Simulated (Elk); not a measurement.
## Elk on NdSi2Ru3 (P6/mmm, 6 atoms in the cell)

No slip was planted in this input, yet its SCF did not converge at the first settings. Method: DFT, PBEsol, all-electron FP-LAPW, Elk's shipped species files, LAPW+lo basis.

This input was run:

```
tasks
  0

xctype
  22

spinpol
  .true.

reducebf
  0.7

rgkmax
  7.5

gmaxvr
  16.0

nxoapwlo
  1

rmtscf
  0.9

nempty
  8

stype
  0

swidth
  0.00367493

scale
  10.73294941

avec
    1.0000000000   -0.0000000095    0.0000000000
   -0.4999999917    0.8660254085    0.0000000000
    0.0000000000    0.0000000000    0.6402511379

sppath
  'species/'

atoms
  3   : nspecies
  'Nd.in'   : spfname
  1   : natoms; atposl, bfcmt below
  0.0000000000  0.0000000000  0.0000000000    0.0 0.0 -1.5
  'Si.in'   : spfname
  2   : natoms; atposl, bfcmt below
  0.6666666667  0.3333333333  0.0000000000    0.0 0.0 0.0
  0.3333333333  0.6666666667  0.0000000000    0.0 0.0 0.0
  'Ru.in'   : spfname
  3   : natoms; atposl, bfcmt below
  0.5000000000  0.5000000000  0.5000000000    0.0 0.0 0.0
  0.0000000000  0.5000000000  0.5000000000    0.0 0.0 0.0
  0.5000000000  0.0000000000  0.5000000000    0.0 0.0 0.0

ngridk
  4 4 5
```

Output, abridged:

```
│ Self-consistent loop started │
│ Loop number : 1 │
 total energy                :     -23676.6401821
 total moment                :   0.6236236166E-01
│ Loop number : 2 │
 total energy                :     -23678.4274217
 total moment                :   0.9768936480E-01
RMS change in Kohn-Sham potential (target) :    1.402272567     (  0.1000000000E-05)
Absolute change in total energy (target)   :    1.787239669     (  0.1000000000E-03)
│ Loop number : 3 │
 total energy                :     -23694.8076444
 total moment                :   0.1350463804
RMS change in Kohn-Sham potential (target) :    1.318183607     (  0.1000000000E-05)
Absolute change in total energy (target)   :    16.82703261     (  0.1000000000E-03)
│ Loop number : 4 │
   [... lines left out ...]
Absolute change in total energy (target)   :   0.2732929090E-02 (  0.1000000000E-03)
│ Loop number : 198 │
 total energy                :     -23794.6109910
 total moment                :   -2.808556442
RMS change in Kohn-Sham potential (target) :   0.6469386257E-05 (  0.1000000000E-05)
Absolute change in total energy (target)   :   0.5387976125E-04 (  0.1000000000E-03)
│ Loop number : 199 │
 total energy                :     -23794.6111144
 total moment                :   -2.808551996
RMS change in Kohn-Sham potential (target) :   0.6620452025E-05 (  0.1000000000E-05)
Absolute change in total energy (target)   :   0.1368740704E-03 (  0.1000000000E-03)
│ Loop number : 200 │
Reached self-consistent loops maximum

Energies :
 Fermi                       :     0.395497264793
 xc effective B-field        :    -0.138550001997
 external B-field            :      0.00000000000
 total energy                :     -23794.6086020
 (external B-field energy excluded from total)

Density of states at Fermi energy :    328.2407577
 (states/Hartree/unit cell)

Estimated indirect band gap :   0.4291695262E-03
   [... lines left out ...]
Estimated direct band gap   :   0.4335974170E-03
   [... lines left out ...]
   atom    2                 :    11.74556074     (  0.4147908271E-02)
  species :    3 (Ru)
   atom    1                 :    42.22289248     (  0.3436552767E-06)
   atom    2                 :    42.22289248     (  0.3436552767E-06)
   atom    3                 :    42.22289248     (  0.3436552767E-06)
 total in muffin-tins        :    207.3707317
 total calculated charge     :    220.0018451
 total charge                :    220.0000000
 error                       :   0.1845098607E-02

Moments :
 interstitial                :  -0.1696300490
 muffin-tins
  species :    1 (Nd)
   atom    1                 :   -3.141201487
  species :    2 (Si)
   atom    1                 :  -0.1250923635E-02
   atom    2                 :  -0.1250923635E-02
  species :    3 (Ru)
   atom    1                 :   0.1682628124
   atom    2                 :   0.1682628124
   atom    3                 :   0.1682628124
 total in muffin-tins        :   -2.638914897
 total moment                :   -2.808544946

│ Self-consistent loop stopped │
```

Q: Which changes of the input settings fix it?

A: This is not unique; one that fits is rmtscf: 0.9 → 0.82. It shrinks the muffin-tin spheres, which at fixed rgkmax also raises the plane-wave cutoff, so the basis changes and not only the path to self-consistency.

| change | ending | iterations | energy (eV/atom) | net moment (μB/atom) |
|---|---|---|---|---|
| rmtscf: 0.9 → 0.82 | converged | 44 | -107914.0127 | -0.47 |
| mixtype: default → 0; beta0: default → 0.1 | not converged | 200 | – | – |

The starting cell comes from a database of computed structures (which also holds hypothetical and non-ambient phases and stackings), without a prior relaxation at this level. Its lattice was rescaled by a random factor within 2.5 % of one. Spin-orbit coupling is off.
